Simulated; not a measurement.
Start from ZnS in the wurtzite structure (space group P6_3mc, No. 186).

```
CELL_PARAMETERS angstrom
      3.78216     0.00000     0.00000
     -1.89108     3.27545     0.00000
      0.00000     0.00000     6.20765
ATOMIC_POSITIONS crystal
  Zn 0.33333 0.66667 0.00042
  Zn 0.66667 0.33333 0.50042
  S  0.33333 0.66667 0.37458
  S  0.66667 0.33333 0.87458
```

Cartesian axes are those of the cell as printed.

All numbers come from PBEsol/PAW, no spin-orbit coupling.

It is then changed as follows: the cell is stretched by 3.00 % along x with no lateral relaxation; the atoms relax in the strained cell.

### Question
Predict the stress tensor and what it implies for the stiffness.

### Answer
Stress of the strained cell less that of the base (GPa, compression positive):
```
  -3.56    0.00    0.00
   0.00   -1.65    0.00
   0.00    0.00   -1.28
```

Then −Δσ_ii/ε with ε = 0.0300 gives secant stiffness values (nonlinear terms included at this strain): C11 ≈ 119 GPa, C12 ≈ 55 GPa and C13 ≈ 43 GPa.

As a check, the harmonic strain energy −½ V₀ Δσ:ε is 6.4 meV/atom; the computed energy rise is 6.6 meV/atom.

No phonon test of stability was made.
